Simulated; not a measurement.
fcc Pt (1 1 1) on tetragonal PbTiO3 (1 1 0) (film strained to the substrate, started from cuts of the bulks and a machine-learned relaxation; slabs Pb4Ti4O14 and Pt16, which can lie off the formulas)

A periodic stack without vacuum, fcc Pt (1 1 1) on tetragonal PbTiO3 (1 1 0) (film strained to the substrate, started from cuts of the bulks and a machine-learned relaxation; slabs Pb4Ti4O14 and Pt16, which can lie off the formulas): substrate slab Pb4Ti4O14, film Pt16, surface cells [[0, 1], [-1, 0]] and [[-2, 2], [-1, -1]], film strained by -3.3 and -1.7 %, outermost planes O/O and Pt/Pt as cut, which need not be the usual terminations and can put a slab off its formula.

The start was prepared with a machine-learned potential, and the result is one local minimum, with the in-plane cell held and forces under 0.04 eV/Å; the film can end far from its bulk form.

Computed with PBE (plane waves to 420 eV, PAW). Scalar-relativistic, without spin–orbit coupling; the runs are not spin-polarised. Its k-point mesh 6×7×1, Fermi–Dirac width 0.05 eV. PBE strongly overestimates the tetragonality of PbTiO3: the substrate's polar axis, which lies in the interface plane, is 4.78 Å long here, well above the real crystal's, and the lattice match and the film's strain rest on it.

* **interface area**: 26.0 Å²
* **period**: 21.79 Å
* **heights between the nearest atoms of the two slabs at the two interfaces**: 1.96 and 1.96 Å
* **Pt–Ti contacts across the interfaces within 1.22 times the sum of covalent radii**: 4, mean 3.60 Å
* **O–Pt contacts across the interfaces within 1.22 times the sum of covalent radii**: 4, mean 1.97 Å
* **Pb–Pt contacts across the interfaces within 1.22 times the sum of covalent radii**: 2, mean 3.19 Å

```yaml
crystal:
  lattice:
    - [5.42896, -0.00043, 0.05525]
    - [-0.00004, 4.78085, 0.11458]
    - [1.12876, 1.32269, 21.84282]
  atoms:
    - { symbol: Pb, position: [0.21705, 0.04944, 0.10089] }
    - { symbol: Ti, position: [0.71322, 0.59924, 0.11349] }
    - { symbol: O, position: [0.71154, 0.23310, 0.11865] }
    - { symbol: O, position: [0.97738, 0.71671, 0.05150] }
    - { symbol: O, position: [0.48112, 0.71668, 0.05116] }
    - { symbol: Pb, position: [0.68357, 0.01728, 0.23103] }
    - { symbol: Ti, position: [0.18315, 0.56548, 0.23349] }
    - { symbol: O, position: [0.18449, 0.20374, 0.22943] }
    - { symbol: O, position: [0.44541, 0.71195, 0.17047] }
    - { symbol: O, position: [0.95193, 0.71133, 0.17065] }
    - { symbol: Pb, position: [0.15202, 0.96769, 0.35867] }
    - { symbol: Ti, position: [0.65243, 0.51766, 0.35623] }
    - { symbol: O, position: [0.65108, 0.15274, 0.36046] }
    - { symbol: O, position: [0.91799, 0.64027, 0.29499] }
    - { symbol: O, position: [0.41791, 0.64109, 0.29491] }
    - { symbol: Pb, position: [0.61907, 0.89832, 0.48841] }
    - { symbol: Ti, position: [0.12230, 0.45832, 0.47640] }
    - { symbol: O, position: [0.12424, 0.09583, 0.47135] }
    - { symbol: O, position: [0.38999, 0.61534, 0.41934] }
    - { symbol: O, position: [0.88324, 0.61488, 0.41927] }
    - { symbol: O, position: [0.85758, 0.52717, 0.53808] }
    - { symbol: O, position: [0.35586, 0.52757, 0.53819] }
    - { symbol: Pt, position: [0.08352, 0.98832, 0.63298] }
    - { symbol: Pt, position: [0.58366, 0.98733, 0.63158] }
    - { symbol: Pt, position: [0.83576, 0.48921, 0.62829] }
    - { symbol: Pt, position: [0.33345, 0.48864, 0.62843] }
    - { symbol: Pt, position: [0.05699, 0.59900, 0.73943] }
    - { symbol: Pt, position: [0.55699, 0.59914, 0.73911] }
    - { symbol: Pt, position: [0.80683, 0.09823, 0.73948] }
    - { symbol: Pt, position: [0.30724, 0.09788, 0.73996] }
    - { symbol: Pt, position: [0.03045, 0.19737, 0.84693] }
    - { symbol: Pt, position: [0.53034, 0.19708, 0.84641] }
    - { symbol: Pt, position: [0.77961, 0.69585, 0.85042] }
    - { symbol: Pt, position: [0.27946, 0.69456, 0.85118] }
    - { symbol: Pt, position: [0.00095, 0.73521, 0.96121] }
    - { symbol: Pt, position: [0.50286, 0.73553, 0.96087] }
    - { symbol: Pt, position: [0.75279, 0.23725, 0.95619] }
    - { symbol: Pt, position: [0.25299, 0.23796, 0.95748] }
```
